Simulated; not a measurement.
CO on a Cu slab with (111) faces (15 atoms a cell, 5 planes), at the in-plane lattice given, one in a cell of 17 Å², energies for each. Energies are against CO(g), without zero-point or thermal terms; each row is named by its start.

End structure:

```xyz
17
Lattice="4.4213 0.0000 0.0000 2.2107 3.8290 0.0000 0.0000 0.0000 28.5000" Properties=species:S:1:pos:R:3 pbc="T T T"
Cu     5.1582     1.2763     8.0000
Cu     0.0000     0.0000    10.0842
Cu     1.4715    -0.0017    12.1735
Cu     5.1671     1.2737    14.2794
Cu    -0.0065     0.0028    16.4070
Cu     2.9476     2.5527     8.0000
Cu     2.2107     1.2763    10.0842
Cu     3.6820     1.2746    12.1949
Cu     2.9385     2.5605    14.2800
Cu     2.2125     1.2741    16.4061
Cu     2.9476     0.0000     8.0000
Cu     4.4213     2.5527    10.0842
Cu     1.4715     2.5510    12.1735
Cu     2.9387    -0.0127    14.2801
Cu     4.4145     2.5451    16.4066
C      3.6803     1.2727    17.8194
O      3.6791     1.2733    18.9936
```

These are PBE (plane waves to 420 eV, PAW) values and carry that method's errors.

Slab: 17 atoms; k 9x9x1, smearing 0.1 eV, dipole-corrected; 6 atoms held, the rest relaxed; no symmetry held; no spin, no spin-orbit, no U, no dispersion correction.

Negative values mean binding.

```tsv
starting site	E_ads (eV)	height (Å)	nearest host atom (Å)	bonded to	Δ work function (eV)	lateral drift (Å)
C 2.0 Å from Cu-Cu-Cu	-0.83	1.41	Cu 2.04	3 Cu	0.80	0.0
C 1.8 Å from Cu	-0.71	1.96	Cu 1.85	Cu	0.00	0.0
```
